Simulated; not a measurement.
System: La vacancy in LaCl3 (P6_3/m) (charge state -3). Calculation: PBE, PAW (plane waves to 420 eV).

Cell of 64 host sites held at the relaxed PBE lattice; the Γ point alone; Fermi-Dirac width 0.01 eV, spin-restricted; finite-size errors left in. No zero-point or tunnelling terms. Spin-orbit coupling is left out. The charge state is imposed; whether it is stable for some Fermi level was not computed. Forms of the defect that were not tried may lie lower.

The step: a nearby La atom hops onto the vacant site; the atom moves 4.67 Å along (-0.63, -0.31, 0.49) of the unit cell; the moving atom starts with neighbours Cl at 2.79, Cl at 2.82, Cl at 2.91, Cl at 2.99, Cl at 3.00, Cl at 3.04, 2 Cl at 3.06, Cl at 3.09 Å and ends with Cl at 2.79, Cl at 2.82, Cl at 2.91, Cl at 2.99, Cl at 3.00, Cl at 3.04, 2 Cl at 3.06, Cl at 3.09 Å. On the band's own sampling the forward barrier is 1.77 eV. Harmonic modes of the moving La atom alone, all others held, come from finite differences of 0.015 Å. The saddle point's order was not checked.

Problem. Give the atom's modes at both geometries.

Solution. start 3.2, 3.5, 3.6 THz; saddle point 1.2i, 3.4 and 5.0 THz.

Problem. What attempt frequency and zero-point change of the barrier follow from these modes alone, and what classical rate at 1000 K?

Solution. ν = (3.2 × 3.5 × 3.6) / (3.4 × 5.0) ≈ 2.3 THz. The zero-point energy changes the barrier by h/2 × (8.5 − 10.3) THz = -0.004 eV. The classical rate is ν exp(−1.77/0.0862) ≈ 3000 s⁻¹. One atom's modes give a rough prefactor, not that of the whole cell.
